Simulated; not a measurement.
Cell of ZrS2 on ZrS2 on ZrS2 on ZrS2 (ZrS2 octahedral (1T); facing S atop S, which symmetry holds and which is mostly a maximum against sliding), atoms relaxed in a fixed cell:

```xyz
12
Lattice="3.6489 0.0000 0.0000 -1.8245 3.1601 0.0000 0.0000 0.0000 38.9000" Properties=species:S:1:pos:R:3 pbc="T T T"
S      1.8245     1.0534     8.6135
Zr     0.0000     0.0000    10.0723
S      0.0000     2.1067    11.5256
S      0.0000     2.1067    14.8673
Zr     0.0000     0.0000    16.3209
S      1.8245     1.0534    17.7742
S      1.8245     1.0534    21.1258
Zr     0.0000     0.0000    22.5791
S      0.0000     2.1067    24.0327
S      0.0000     2.1067    27.3744
Zr     0.0000     0.0000    28.8277
S      1.8245     1.0534    30.2865
```

These are PBE+D3(BJ) (plane waves to 420 eV, PAW) values and carry that method's errors. Spin–orbit coupling is left out. Its k-point mesh 9×9×1, Fermi–Dirac width 0.01 eV. A dipole correction is on.

**Question.** Give the plane-averaged electrostatic potential energy of an electron along the normal (the smooth PAW potential), about its mean over the cell, from 5 Å under the lowest atom to 5 Å over the highest.

**Answer.** 
```
z (Å) | V (eV)
    3.746 | ############################## 5.81
    4.322 | ############################## 5.81
    4.754 | ############################## 5.81
    5.331 | ############################## 5.81
    5.907 | ############################## 5.80
    6.339 | ############################## 5.78
    6.916 | ############################## 5.63
    7.492 | ############################ 4.66
    8.068 | #################### -0.87
    8.500 | ############## -4.80
    9.077 | ############ -6.16
    9.653 | ###### -10.34
   10.085 |  -13.97
   10.661 | ######### -8.01
   11.238 | ############ -6.18
   11.670 | ############## -4.71
   12.246 | ####################### 1.51
   12.823 | ############################# 4.99
   13.399 | ############################# 5.22
   13.831 | ############################ 4.17
   14.407 | ################## -2.10
   14.984 | ############ -5.75
   15.416 | ############ -6.23
   15.992 | #### -11.64
   16.569 | ## -12.59
   17.001 | ########### -7.04
   17.577 | ############ -5.98
   18.153 | ################# -3.01
   18.586 | ######################### 2.57
   19.162 | ############################# 5.13
   19.738 | ############################# 5.13
   20.314 | ######################### 2.57
   20.747 | ################# -3.01
   21.323 | ############ -5.98
   21.899 | ########### -7.04
   22.331 | ## -12.59
   22.908 | #### -11.64
   23.484 | ############ -6.23
   23.916 | ############ -5.75
   24.493 | ################## -2.10
   25.069 | ############################ 4.17
   25.501 | ############################# 5.22
   26.077 | ############################# 4.99
   26.654 | ####################### 1.51
   27.230 | ############## -4.71
   27.662 | ############ -6.18
   28.239 | ######### -8.01
   28.815 |  -13.97
   29.247 | ###### -10.34
   29.823 | ############ -6.16
   30.400 | ############## -4.80
   30.832 | #################### -0.87
   31.408 | ############################ 4.66
   31.984 | ############################## 5.63
   32.561 | ############################## 5.78
   32.993 | ############################## 5.80
   33.569 | ############################## 5.81
   34.146 | ############################## 5.81
   34.578 | ############################## 5.81
   35.154 | ############################## 5.81
```
